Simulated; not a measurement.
Amorphous Si, 512 atoms, melt quenched at 10 K/ps, density 0.99 of the crystal's

Prepared with Stillinger-Weber potential (Si.sw) in LAMMPS: melt at 3000 K, cooled from 1800 to 500 K at 10 K/ps at fixed volume, minimised. Geometry as solved with PBE, support functions at accuracy medium on the grid of 420 eV (unnamed code).

Geometry partly relaxed: the largest remaining force component is 0.325 eV/Å.

```xyz
512
Lattice="21.95 0.00 0.00 0.00 21.95 0.00 0.00 0.00 21.95" Properties=species:S:1:pos:R:3 pbc="T T T"
Si    11.07     1.27    20.48
Si    12.89    14.17     5.79
Si    13.10    11.60    21.47
Si     4.88    16.03     0.22
Si    10.85     3.93     5.59
Si    11.19    17.82    11.89
Si    20.78    14.01    12.31
Si     1.24    18.97    17.24
Si     3.65    12.69     7.90
Si     5.48     2.31    11.66
Si     1.50     0.41     7.88
Si     4.97    10.71     1.11
Si    14.13     4.19    12.74
Si    20.26    18.75    19.48
Si     2.45    17.79     9.95
Si     1.46    18.52     3.80
Si    15.38    13.21    10.79
Si    12.00     5.28     1.98
Si     2.12     9.85    20.67
Si     6.99     9.38     9.28
Si    14.14     6.92    12.46
Si    16.93    15.41     7.97
Si    14.18    17.18    16.58
Si    11.90    11.22     3.17
Si    16.13    17.24     2.54
Si    18.22    19.66    20.42
Si     0.55     7.94    14.95
Si     4.40    16.89    17.86
Si    10.97     5.74    14.86
Si     4.47     2.66     6.10
Si     5.17     5.59    20.73
Si    18.67     0.67    17.46
Si     9.06    10.84     5.84
Si    14.78    21.67     8.89
Si    13.12    14.43    18.32
Si    22.08    13.57    21.93
Si    10.08     7.89     2.00
Si    21.21    12.78    14.30
Si    20.96    16.06     8.49
Si    13.01    17.09    21.12
Si    15.91    11.77    18.64
Si    19.80    18.25    15.43
Si    21.93    20.97     0.43
Si     0.71     3.53    14.59
Si    17.05    13.59     1.98
Si     1.98     4.50    16.30
Si    17.94     6.44     5.75
Si     4.89     0.06    11.07
Si     5.13    18.84    12.66
Si     4.76    10.12     3.45
Si    16.41    14.22    15.95
Si    20.70     7.90     9.26
Si    20.53     4.16    17.47
Si    21.69     1.49     6.47
Si    19.07    10.90     3.96
Si     0.97     4.35     1.75
Si    14.11     4.92    16.89
Si    17.34     3.78    15.92
Si     5.23     9.76    12.90
Si     6.43     3.95    19.65
Si    11.45    12.73    18.33
Si     9.35    14.64     9.95
Si    11.38    16.19    13.53
Si    16.55    16.02    20.63
Si     1.54    17.51    15.46
Si     3.24    18.50     7.85
Si     7.31     4.88    13.21
Si    20.83    19.45    17.24
Si    18.69     4.96    10.44
Si    21.26    15.82    21.93
Si     3.86    14.30    20.75
Si     0.95    10.26    15.52
Si     2.00    11.73    19.21
Si    14.53     5.45     6.80
Si    21.12    10.93    10.31
Si    16.84    21.70    10.04
Si    17.79     6.81     3.34
Si    16.05    11.61     7.29
Si     0.72     9.02     5.00
Si     2.76    16.47     6.64
Si    17.11     0.35    15.58
Si    18.45    19.41     7.82
Si    16.33    21.08     5.30
Si    16.67     1.50    11.56
Si    12.26    18.26     3.95
Si     0.66    12.61     4.91
Si    14.46    10.33    19.96
Si    14.25    15.18    20.37
Si     2.99     9.81     5.08
Si    10.33    20.91    20.58
Si    11.21     6.81    10.24
Si    15.01     1.50    15.41
Si     1.87    20.59     4.73
Si     3.98    19.82    21.31
Si     2.64     3.13     9.45
Si    21.09     9.36    18.21
Si     2.87     4.53     6.29
Si    21.07     8.74     6.87
Si     4.52     2.63    13.87
Si     0.27    15.60    16.14
Si    13.46    12.21     4.63
Si    15.93     5.35     2.48
Si    11.95    21.84     5.83
Si    13.40    17.54     7.83
Si    11.98    20.55    16.68
Si    16.26     3.42     3.85
Si    17.18     2.53     7.55
Si     6.91    14.40    16.06
Si    21.64    -0.45    14.25
Si     2.65    21.23    11.64
Si    12.05    21.92     1.82
Si     3.90     8.60     6.89
Si     1.32    13.93    14.79
Si     2.60    11.14    14.02
Si     0.87    16.70     5.23
Si     9.93     7.82    12.03
Si    21.91    21.90     4.61
Si    12.63    15.78     9.26
Si     9.39     2.31    21.77
Si    14.08    13.62     0.20
Si     5.93    18.67    18.31
Si     7.87    12.38    16.93
Si     9.07    11.42    15.13
Si    13.27     1.22    10.01
Si     2.61     8.14     2.12
Si     9.64     0.45     5.34
Si    10.12    11.61     7.80
Si     9.41    15.56     0.03
Si     1.62     6.41     0.73
Si     4.57    16.17     5.17
Si     1.24     5.74    11.55
Si    15.53    12.22     3.50
Si     3.65     1.44     7.96
Si    11.59    16.35     0.91
Si     6.48     8.43     3.79
Si     0.38    14.13     8.67
Si    21.76    12.47     7.08
Si     5.33    21.73     8.76
Si    12.78    10.12     1.29
Si     3.61    11.53    10.04
Si    14.04    15.15    11.13
Si    17.27    13.40    12.20
Si     5.34     6.08    16.22
Si     3.89    21.16    15.35
Si    18.49     7.46    19.48
Si     9.16     2.44     6.48
Si    14.92     8.29    21.16
Si     2.52    14.37     2.66
Si     5.74    12.24     6.90
Si    18.19     7.02    13.96
Si    10.35     1.42    18.18
Si     4.00     8.09    15.93
Si     5.65    16.19    10.23
Si     9.13    13.52    20.62
Si    16.36    17.23    13.74
Si     4.49     5.06     2.33
Si    17.22    15.79     1.00
Si     5.85     9.14    21.46
Si     5.90     9.86     7.27
Si     5.03     4.96    14.05
Si     6.50    19.54     5.69
Si    21.54     6.85    21.49
Si    12.51    12.62    13.56
Si    20.73    13.00    18.25
Si    11.35    13.85     0.12
Si    10.48    16.67    10.00
Si     6.98    18.78    16.19
Si     8.38    20.30    10.46
Si    18.18     0.93    13.36
Si    21.58     4.62    12.84
Si    20.87    -0.03    16.65
Si     8.31    20.86     6.52
Si     6.83     1.80    16.86
Si    11.75     4.12    13.24
Si    20.83     2.59    15.70
Si     8.80     0.98     3.22
Si     6.56    20.59    12.01
Si     8.88    18.26     9.10
Si     1.99    18.60    20.69
Si    21.01     2.87    11.33
Si    16.08     4.56    20.20
Si     7.45    21.73    13.93
Si    18.44     0.12     4.93
Si     5.17    13.67    14.71
Si    17.72    12.18    15.48
Si     9.80     9.79    20.64
Si     7.77     2.93    11.94
Si    20.60     1.41    19.94
Si    15.24    18.59    12.11
Si    11.12     4.45    10.79
Si    18.46     8.73     9.78
Si     7.98    10.50    13.29
Si     0.56    14.75     3.92
Si    19.84    15.76    15.62
Si    12.89     3.45     9.43
Si    17.76    15.86    17.07
Si     5.02     2.24    20.33
Si     5.35     2.83     2.41
Si     7.74    21.86     8.63
Si     1.08    17.35     0.51
Si     2.06     6.87    16.42
Si    18.85    21.58     8.75
Si    19.53    16.40     1.48
Si     9.31    13.73    18.26
Si    18.48    20.36    13.21
Si     7.45     7.11    15.83
Si     3.85     1.84     3.93
Si    11.81    19.96    19.02
Si    16.69    14.42     4.30
Si    17.20     1.41    21.15
Si    15.31    21.40    18.48
Si    20.48    16.30    19.73
Si     4.47     4.14    10.51
Si    15.75     9.81     3.35
Si     4.96    19.06    14.95
Si     9.43    14.30     3.87
Si     7.22    14.04     7.38
Si    13.22    10.07    10.13
Si    18.54     2.96    17.97
Si     5.96    16.70    12.48
Si     6.02    14.70     1.86
Si     0.87     4.38    18.43
Si    10.95     7.98    14.22
Si    21.86    19.50     8.11
Si    15.07     1.95    22.13
Si    19.00    13.91    10.73
Si     8.59     6.97     6.84
Si    13.35     9.33    18.11
Si    18.31    15.16    19.29
Si     9.78    19.02     7.04
Si    13.43     7.64    10.28
Si    11.07     0.40     9.55
Si     8.97     3.13    16.21
Si     2.85    12.06     5.73
Si     8.28     5.11     3.06
Si     5.05     0.78    18.52
Si    20.85    19.34    13.52
Si     8.11    16.82    13.43
Si    10.63    18.18     2.18
Si     7.51    10.35    20.30
Si     0.70     3.64     5.62
Si    15.09     3.80    15.00
Si     6.07    15.20    18.09
Si    19.43     9.86    11.73
Si     2.93     6.36     8.04
Si     4.15     8.88    19.82
Si     5.82    18.35    -0.02
Si    19.19     1.21     6.96
Si     8.40    17.75     3.01
Si     2.36    12.47    11.92
Si    11.83     3.41     3.39
Si    16.45     7.58    12.40
Si     1.55    13.90    20.03
Si     3.02    16.44     1.58
Si     1.11     5.08     9.21
Si    21.53     5.63     4.70
Si     0.25     0.14    18.72
Si    12.92     4.95    21.79
Si    13.85     6.61     2.90
Si     9.28     1.78     8.74
Si    12.11    16.46    17.45
Si    17.16    19.77    11.32
Si     0.30    11.29    17.59
Si     9.60    13.95     7.63
Si    13.52     1.71     6.01
Si     4.32    15.60    13.74
Si    15.25     8.98     5.56
Si    11.47    20.66     7.91
Si    20.02     6.16     2.83
Si     0.45    15.44    18.55
Si    13.87    19.40    15.80
Si    13.77    20.72    20.15
Si    10.34     3.83    18.33
Si     7.01     8.41    13.81
Si    18.16     3.46    20.25
Si     6.63    17.57     8.56
Si     7.71     6.93    12.12
Si    14.36     3.49    18.79
Si    16.10     9.91    12.81
Si     5.80    10.74    10.75
Si     7.62     0.61    21.83
Si    16.33    12.38    22.04
Si    13.37    19.69     9.04
Si    13.94    10.75     6.45
Si     2.95     8.79    13.68
Si    20.77    16.94     6.31
Si    17.23    12.12     5.25
Si     7.08    10.28    17.95
Si    15.30     8.97    16.73
Si    15.65     6.73    17.28
Si    18.07     1.64     3.12
Si     0.26    10.43     8.23
Si     1.74     3.01     3.61
Si     5.40     1.35     0.51
Si    20.24     6.38     6.57
Si     7.58     8.96     5.93
Si    17.26     8.50     6.79
Si     1.59     0.72     0.84
Si    11.28     8.69     0.20
Si    10.24     9.55    15.91
Si     5.63     0.87    15.03
Si     4.60    20.47    19.05
Si    18.83     9.72    18.78
Si    10.53    19.60    14.98
Si     2.14    17.29    18.73
Si     1.66    10.11     1.09
Si     0.97     0.10    10.16
Si    21.05    10.41    14.05
Si     2.62     1.08    18.03
Si    18.73     8.54    21.57
Si     3.35     4.90    22.15
Si     0.45     8.29    19.86
Si     8.35    22.09    17.76
Si    19.10     9.98     6.24
Si    21.83     3.35    20.33
Si    17.46    12.98    19.99
Si     1.81    12.54     1.34
Si    20.06    20.44     4.37
Si     3.59     2.85    16.72
Si     2.23     2.18    13.40
Si    14.93    15.71    14.84
Si    10.23    13.03    13.91
Si    11.88    20.76    13.10
Si    10.71    15.17     5.79
Si     2.88    20.72    17.45
Si     7.00    12.57    20.78
Si    19.51     6.32    17.52
Si    15.98    18.32     9.59
Si     6.99    14.40     9.71
Si    15.54    17.06     6.88
Si    12.77     7.18    20.92
Si    15.13     4.34     0.37
Si    11.98    10.83    16.95
Si    18.02    19.93     0.89
Si     7.39    18.73    20.17
Si     1.72     2.95    21.84
Si     3.71    21.63     1.00
Si    19.07    11.99     9.43
Si     9.61     5.86     4.97
Si    13.56    11.78    15.49
Si     7.06    12.67    11.28
Si    18.54    18.23     9.91
Si     3.99     6.67    18.99
Si     5.34    13.33    19.23
Si     2.39    14.84    12.55
Si     5.20     5.67     8.85
Si     9.79     7.88    19.27
Si     0.35     1.33     2.82
Si     0.75     9.97    12.25
Si     6.03    12.02    13.25
Si     2.56     9.97     8.55
Si     9.81    10.17    11.65
Si    18.79    15.89     9.45
Si    14.56    18.91    21.41
Si    17.20    10.44    17.14
Si    11.49    17.51     6.16
Si    18.94     3.10    14.33
Si    17.62     6.09    16.13
Si    10.62    12.99     2.28
Si    21.51    10.75     3.80
Si    12.14    10.60    12.17
Si     1.31     2.22    11.17
Si     2.84     2.92    19.54
Si    20.27     0.69     0.25
Si    14.46     0.86     2.18
Si    19.29     5.11    12.86
Si    20.21     2.19     2.12
Si     6.40     7.29    10.16
Si     9.12     1.23    13.04
Si    16.03    16.39    10.94
Si     3.26    12.73    15.69
Si     8.21    15.55     2.20
Si     8.10    17.78     5.43
Si    13.00    19.31    11.47
Si     8.55     9.42     2.77
Si    12.98     8.75    13.46
Si    19.53    18.76     2.48
Si    16.35    18.26    19.98
Si    19.10     9.12    14.93
Si     5.16     7.03     5.48
Si    13.19    13.75     8.09
Si    14.35     1.72    12.10
Si     7.39     2.94     3.55
Si    15.32    10.86    10.80
Si    11.89     8.68     6.20
Si    20.26    14.81     3.10
Si     9.42    12.90    11.59
Si    14.73    15.54     5.20
Si    14.63     9.85    14.68
Si    19.25    12.78     2.30
Si     8.87     6.31    21.04
Si     8.49    11.71     2.19
Si    16.89    18.88     6.08
Si    11.48    17.66    19.40
Si     4.62    14.25     3.77
Si    15.06     6.40     9.05
Si     6.89     3.23     5.88
Si    14.89     4.40    10.31
Si    10.59     1.88     2.00
Si    19.41    11.71    19.96
Si    16.61     4.41     6.06
Si    22.02    17.58     9.98
Si    13.79     0.20    13.79
Si    15.15    20.20    14.06
Si    20.49    19.04    11.11
Si     2.56     8.05     9.86
Si     9.45    14.99    12.94
Si     8.46    20.60    15.79
Si    20.72     8.09    12.97
Si    12.89    14.69     2.15
Si    17.27    10.07     0.51
Si    11.99     0.99    16.53
Si    21.97    18.97     1.89
Si    12.50    11.41     8.24
Si    14.00     2.46     3.83
Si     9.32     9.94     9.30
Si    19.95    16.19    13.20
Si     1.63     6.60    18.72
Si     9.21    17.12    20.08
Si     6.62    16.24     6.50
Si    12.25     3.46    20.00
Si     3.74    17.77     3.49
Si    17.89    17.74     4.14
Si     9.26    18.87    12.86
Si     3.90    11.92    17.87
Si     8.34    21.17     1.64
Si     6.70     6.97    21.94
Si     9.75     5.73     1.30
Si    12.78    20.62     3.88
Si    10.47    20.29     0.95
Si    15.08    20.83     3.25
Si    17.57    18.95    14.87
Si    22.25    12.96    10.78
Si    13.13     0.62    21.56
Si     1.85    20.19     7.03
Si     8.58     8.56    17.32
Si    13.30    14.87    13.32
Si    17.90     9.23     2.69
Si     8.25    16.66    15.91
Si     6.52    12.50     1.10
Si     8.77     4.10    20.17
Si    10.69     2.26    14.64
Si     6.50     5.44     6.75
Si    17.49    21.75    19.40
Si     2.63    14.76     8.29
Si    20.63     8.02    16.38
Si    20.17     4.82    21.13
Si    17.98    11.30    13.23
Si    14.52     8.61     1.66
Si     4.18     7.87    11.56
Si    11.18     7.36     4.07
Si    10.63    17.15    15.59
Si     3.71    21.43     3.42
Si    10.51     9.76     4.38
Si     0.23    16.19    12.06
Si     3.42     5.80     4.37
Si     5.39    19.46     7.81
Si    20.46     0.81    12.46
Si    10.36     7.96     8.20
Si     3.84    17.08    15.55
Si     6.44     6.46     2.33
Si     7.89     5.73     8.94
Si    17.66    15.70    12.55
Si     8.05    21.07    19.97
Si     7.98    12.42     4.38
Si    20.32    11.95     0.25
Si    20.59     5.55     8.86
Si    14.20     1.39    17.59
Si    17.14    10.63     9.21
Si    10.94    11.86    20.44
Si     8.69     5.23    15.10
Si     6.88    19.28     1.98
Si    11.81     5.46    17.12
Si     1.40     7.03     3.93
Si    10.13    21.56    11.58
Si    20.64    21.32    10.44
Si    21.33    10.14     1.47
Si     5.26    19.67     3.67
Si    13.71     7.18     5.28
Si     0.20    20.08    20.19
Si    14.69    13.15    17.12
Si    16.25    17.82    17.59
Si     4.77     9.73    17.67
Si     2.87    18.93    11.93
Si     5.64     3.88    17.40
Si    18.09     0.32     1.07
Si    16.08    20.14    16.46
Si    20.28    19.23     6.43
Si    15.81    19.30     1.51
Si    20.36     7.98     1.24
Si     3.55    12.19    -0.13
Si    16.20     6.86    19.62
Si     3.64     5.66    12.17
Si     8.34    15.90    18.22
Si    17.01     3.26     9.93
Si    19.74    13.28    16.09
Si    18.17    14.16     6.33
Si     3.32    15.66    10.34
Si     0.42     7.94    11.01
Si    12.80     3.77     7.04
Si    17.16     6.84    10.21
Si    13.96    16.60     3.27
Si    20.56     4.37     1.44
Si     1.05    18.11    13.26
Si    15.49     0.76     6.90
Si    15.53    13.59     8.49
Si     2.07    -0.11    13.87
Si    12.02     7.35    18.66
Si    19.44    12.23     7.14
Si    19.14    15.80     4.93
Si     8.93     3.73    10.03
Si     5.51    12.20     4.56
```
